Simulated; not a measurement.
Starting geometry of a relaxation of a model of amorphous Ta$_{24}$N$_{24}$Cu, as a machine-learned potential (CHGNet) left it. It is a model cell: composition and starting density were chosen by hand, and all elements were melted together.

```xyz
49
Lattice="8.4088 0.0000 0.0000 0.0000 8.4088 0.0000 0.0000 0.0000 8.4088" Properties=species:S:1:pos:R:3 pbc="T T T"
Ta     6.7964     4.8009     4.3808
Ta     5.3987     2.2124     1.5921
Ta     4.3553     6.4066     4.7778
Ta     1.7541     6.4298     3.0928
Ta     3.4871     4.4620     6.8468
Ta     0.4890     1.0057     1.2761
Ta     7.3477     6.3272     7.3278
Ta     7.2633     0.7906     6.7199
Ta     4.6394     7.3966     7.6049
Ta     1.6547     8.1147     7.3211
Ta     4.0049     1.6802     7.3943
Ta     0.1925     4.0883     1.6250
Ta     1.1412     5.6754     5.6960
Ta     7.0473     2.0870     4.0156
Ta     3.2564     0.3295     1.6232
Ta     2.5391     6.0138     0.5926
Ta     7.0347     7.6030     4.3143
Ta     6.3618     3.4735     6.9785
Ta     5.4656     5.1056     1.2789
Ta     6.5495     7.7132     1.4726
Ta     1.1174     0.5479     4.1621
Ta     1.0282     2.8040     7.2182
Ta     1.8099     3.2803     4.1894
Ta     4.0971     1.2771     4.3846
N      2.1756     1.4497     0.1295
N      3.0998     7.9808     3.7338
N      5.6031     0.7249     0.0961
N      7.8123     2.6122     0.1611
N      2.9709     2.6559     5.8360
N      1.7155     4.2857     8.4051
N      7.9925     4.5653     6.4157
N      0.5437     2.2795     2.8648
N      0.2505     7.6695     5.7824
N      0.0328     7.8098     2.6644
N      6.5949     3.6368     2.5172
N      0.4774     4.9176     3.7244
N      0.2108     2.0387     5.4700
N      5.8486     0.6459     3.0804
N      5.6159     1.8351     5.8319
N      4.7683     3.4599     8.3607
N      3.5230     2.2999     2.7208
N      5.1667     4.7054     5.6666
N      8.0712     8.0519     8.3307
N      5.8804     6.2622     3.2096
N      4.4232     6.9740     1.2204
N      2.9089     6.5023     6.6452
N      5.9470     7.4460     6.0803
N      7.4076     5.6555     0.9287
Cu     3.5553     4.4121     2.8197
```

Computed with PBE, scalar-relativistic without spin-orbit coupling (plane waves to 420 eV, PAW). Sampling: one k-point at (1/4, 1/4, 1/4); Fermi-Dirac width 0.1 eV; no spin polarisation, though the count of electrons is odd. One k-point is coarse where levels lie close to the Fermi energy, as here: forces can move by some tenths of an eV/Å on a denser mesh. The cell may change its volume, not its shape.

Bonds are counted up to Ta-Ta 3.12 Å, Ta-N 2.76 Å, Ta-Cu 3.01 Å, N-N 1.70 Å, N-Cu 2.44 Å, Cu-Cu 2.90 Å. Two cations that share two anions don't count as bonded, nor two that share one unless they lie closer than Ta-Ta 3.04 Å, Ta-Cu 2.93 Å, Cu-Cu 2.82 Å.

### Question
What does the relaxation do?

### Answer
The energy falls by 52 meV/atom in 25 steps, and the largest force component goes from 1.62 to 0.008 eV/Å. Self-consistency was reached. The volume changes by +0.5 %, to 597.4 Å³ (the energy change holds a step of up to some meV/atom where a fresh plane-wave basis is taken at the new cell). Stress components of up to 8.0 GPa stay. Mean coordination at one set of cut-offs (metal atoms count anions alone where O, N, F or Cl are present): Ta 4.92 to 4.79, N 4.96 to 4.83, Cu 1.00 to 1.00.

### Question
Which 12 atoms move most, and how (Å, apart from the cell's own change and a common shift)?

### Answer

```csv
atom,dx,dy,dz
N47,0.49,-0.16,0.31
Cu49,-0.26,-0.29,-0.36
Ta3,-0.34,-0.25,-0.27
Ta7,0.22,-0.10,0.42
N48,-0.01,0.13,0.39
Ta4,-0.24,0.14,-0.14
N41,0.24,-0.13,-0.14
N33,0.14,0.22,-0.14
N31,-0.12,0.22,-0.14
N44,-0.20,0.15,0.13
N28,-0.08,-0.10,-0.24
Ta20,-0.18,-0.10,0.15
```
